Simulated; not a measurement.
# Effect of tensor shear ε_xy = +1.14 % on NaI

Consider NaI in the rock salt structure (space group Fm-3m, No. 225; a = 6.528 Å). Axes: x, y, z lie along the cube axes.

The change: a pure shear with ε_xy = ε_yx = 0.0114; the atoms relax in the strained cell.

Computed with PBE, no spin-orbit coupling. Settings: 9×9×9 k-points, 0.05 eV Fermi–Dirac smearing.

| quantity | base | changed | shift |
|---|---|---|---|
| volume per atom | 34.78 Å³ | 34.77 Å³ | -0.005 Å³ |
| space group | Fm-3m (No. 225) | Immm (No. 71) | – |
| shortest interatomic distance | 3.264 Å | 3.264 Å | 0.000 Å |
| energy relative to the base (free energy F) | 0 meV/atom | +0.4 meV/atom | +0.4 meV/atom |
| pressure (mean of the normal stresses, compression positive) | 0.01 GPa | 0.01 GPa | 0.00 GPa |
| band gap | 3.58 eV | 3.53 eV | -0.05 eV |
| gap character | direct at Γ | direct at Γ | – |
| electron mass | 0.27 mₑ (at Γ) | 0.27 mₑ (at Γ) | – |
| valence-band top at Γ (three highest levels, from the VBM) | 0.00, 0.00, 0.00 eV | 0.00, -0.05, -0.10 eV | – |
| valley order (the lowest conduction-band minima on the path, energy above the VBM, named in the base's zone) | Γ 3.58 eV; X along ⟨100⟩ 4.48 eV | Γ 3.53 eV; X along [001] 4.42 eV; X along [100] 4.43 eV; L along [1-11] 5.01 eV | – |
| stress (xx, yy, zz, yz, xz, xy; compression positive) | – | (0.01, 0.01, 0.00, 0.00, 0.00, -0.16) GPa | – |

Spin-orbit coupling, missing from the scalar runs, can matter with I. Masses are band curvatures over ±0.01 Å⁻¹ around the edge. Stability against distortions was not tested. Labels are those of the standard path for the cell's own space group.
